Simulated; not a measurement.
Structure of amorphous Si₅₁N₅₄ (periodic cell):

```xyz
105
Lattice="10.8646 0.0000 0.0000 0.0000 10.8646 0.0000 0.0000 0.0000 10.8646" Properties=species:S:1:pos:R:3 pbc="T T T"
Si     3.3457     5.8268     9.7131
Si     6.5594     8.6013     4.0587
Si     5.6513     4.5058     4.6684
Si     6.9834     0.1367     8.2742
Si     0.6180     5.5874     2.6339
Si     7.4372     8.4146     7.0095
Si     3.7412     8.1766     0.7950
Si    10.2649     8.0014     5.8514
Si     3.1397     2.0190     2.9456
Si     9.9551     5.3717     5.0629
Si     1.4760    10.1615     9.2546
Si     8.0057     4.1493     4.4663
Si     5.6952     4.2293     7.0412
Si     1.0074    10.3567     4.4194
Si     8.4351     6.4747     0.1722
Si     7.0666     2.4832     6.5315
Si     1.4256     2.4263     6.2414
Si     3.8835    10.0219     4.4041
Si     1.3341     3.3884     3.6653
Si     9.7107     7.8761     8.8486
Si     9.6451    10.5011     2.5844
Si     4.7147     1.2066     5.5621
Si     3.5985     6.0911     2.9968
Si     6.5394     6.4029     9.1301
Si     7.5502     3.7120     1.2719
Si     6.1703     9.3005     9.7874
Si     6.1781     6.5431     1.6113
Si     0.9728     6.3575     7.4427
Si     3.9721     7.0299     7.6126
Si     2.1671     7.5223     4.5833
Si     9.8498     4.8548    10.0668
Si     5.1450     6.5584     5.6386
Si     3.9845     1.3612     0.7416
Si     1.6995     3.9194     0.2049
Si     9.0144     7.3416     3.0771
Si     0.2345    10.5944     6.6786
Si     0.9680     7.0045    10.4308
Si     8.8200     4.5695     7.4591
Si     9.9898    10.6149    10.4600
Si     1.7062    10.5709     1.4987
Si     7.6044     0.6890     0.5957
Si     4.3880     4.3622     1.5603
Si     7.6167    10.5192     5.1033
Si     3.1637     1.7229     9.3193
Si     8.4536     2.2596     9.4239
Si     3.8085     2.7300     7.2070
Si    10.0055     7.8985     0.8469
Si     0.1991     2.2835     8.7078
Si     7.3706     1.4147     3.2926
Si     5.0198    10.2932     1.6932
Si     4.0471     9.8206     7.6655
N      5.4423    10.2901     8.5321
N      6.6148     0.4802     1.9902
N      7.6003    10.1691     6.8216
N      9.0803     6.2867     9.3970
N      4.3634     2.6937     1.8913
N      6.1148     4.7592     1.5627
N      4.8238     6.2773     8.9880
N      2.8985    10.8352     8.6959
N      8.6809     0.3848     3.8817
N      1.9169     6.6766     3.0194
N      7.1073     5.0888     7.9931
N      0.6610     5.1763    10.3745
N      0.4104     4.7394     4.1702
N      1.5689     2.6097     9.7948
N      9.5440     3.5878     8.8457
N      9.2410     0.3299     1.0660
N      0.5216     7.4102     8.7584
N      0.5184    10.7244     2.8346
N      7.8860     3.0319     2.9361
N      9.5324     8.9564    10.2001
N      2.5829     5.9156     8.0300
N      7.4502     1.7512     8.0776
N      9.1571     8.0153     7.2039
N      9.4891     7.0358     4.6995
N      1.1951     0.7198     5.7204
N      5.1553     9.4403     3.3704
N      7.5566     2.3787     0.0691
N      1.0597     7.2916     5.9636
N      7.3445    10.6159     9.9968
N      8.7086     4.7340     0.4963
N      6.7775     6.7472    10.8533
N      3.7648     6.8519     4.6147
N      9.5317     8.8107     2.3243
N      6.4254     7.8075     5.6535
N      7.2051     7.3593     2.8665
N     10.0917     6.3727     2.1816
N      3.3661     4.5096     0.0086
N      2.3324     9.2591     4.4392
N      6.5918     1.2797     5.0926
N      4.5318     6.9915     1.8056
N      3.7955     0.9125     4.0889
N      0.8762    10.3845    10.8180
N      3.0351     9.5086     1.5653
N      8.4660     3.4058     6.1097
N      9.8552     1.2364     9.5054
N     10.5467     9.6359     5.3817
N      1.2223     4.0451     1.9248
N      4.3734    10.3913     6.0507
N      6.8188     8.0509     8.6067
N      2.4015     1.2609     1.5611
N      5.2216     9.0885     0.3236
N     10.2980     5.3394     6.8285
N      0.1944    10.1056     8.2098
N      2.6987     7.2527    10.5672
```

Computed with PBE, scalar-relativistic without spin-orbit coupling (plane waves to 420 eV, PAW). The usual formal charges leave 42 electrons over, so the level spacing at the Fermi energy parts defect or band states and needn't be the band gap.

Preparation: random packing, a CHGNet melt and quench, and a DFT relaxation. N atoms were pushed apart under 1.9 Å during the dynamics, to hinder bonds among them. The hot cell started wider than the set density and was brought back towards it in steps. It is the lowest in DFT energy of 2 quenches. It is a model cell: composition and starting density were chosen by hand, and all elements were melted together. No dispersion term was used. A short ab initio anneal came between quench and relaxation. Its density started from a set value of 2.83 and ended at 2.83 g/cm³. The quench (nominally 600 K/ps over its main leg) was far faster than any real one, so the model tends to hold more defects than a real film. One small periodic cell is one sample of the glass; other quenches scatter about these values. The volume was held where the preparation left it, at a PBE pressure of -1.3 GPa (tension). Stress components on the final sampling reach 5.5 GPa. On a 2×2×2 Γ-centred mesh force components of up to 0.19 eV/Å stay, since the relaxation ran on the zone centre alone.

Cut-offs for bonds: Si-Si 2.60 Å, Si-N 2.22 Å, N-N 1.70 Å. Two cations that share two anions don't count as bonded, nor two that share one unless they lie closer than Si-Si 2.38 Å.

Question: Give the coordination numbers, mean bond lengths and angles.

Answer: 
```yaml
Mean coordination of Si by anions: 3.20 (2 with 0, 2 with 1, 6 with 2, 15 with 3, 26 with 4); 34 close contacts or bonds to cations besides
Mean coordination of N: 3.02 (1 with 2, 51 with 3, 2 with 4)
Mean Si-N bond: 1.780 Å (spread 0.071 Å, 163 counted)
Mean Si-Si bond: 2.389 Å (spread 0.075 Å, 17 counted)
Bond angle at Si: mean 108.6°, spread 14.6°
Bond angle at N: mean 116.7°, spread 15.9°
```

Question: Which atoms depart from the most common coordination of their element?

Answer: Si3 has 3 (Si32 2.33 Å, Si13 2.39 Å, Si12 2.39 Å); Si11 has 3 (N104 1.65 Å, N59 1.67 Å, N93 1.69 Å); Si17 has 2 (N76 1.80 Å, Si46 2.59 Å); Si19 has 3 (N64 1.71 Å, N98 1.86 Å, Si9 2.38 Å); Si29 has 3 (N58 1.78 Å, N72 1.83 Å, Si32 2.34 Å); Si36 has 3 (N104 1.61 Å, N76 1.68 Å, N97 1.70 Å); Si47 has 5 (N84 1.80 Å, N71 1.90 Å, N87 2.03 Å, Si15 2.22 Å, Si37 2.40 Å); Si48 has 3 (N65 1.78 Å, N96 1.79 Å, N66 2.01 Å); Si50 has 5 (N102 1.84 Å, N77 1.89 Å, N53 1.93 Å, N94 2.14 Å, Si33 2.39 Å); Si51 has 3 (N52 1.71 Å, N99 1.74 Å, N59 1.85 Å); N66 has 4 (Si31 1.79 Å, Si45 1.81 Å, Si38 1.85 Å, Si48 2.01 Å); N90 has 4 (Si43 1.92 Å, Si16 1.94 Å, Si22 1.94 Å, Si49 1.97 Å); N104 has 2 (Si36 1.61 Å, Si11 1.65 Å).
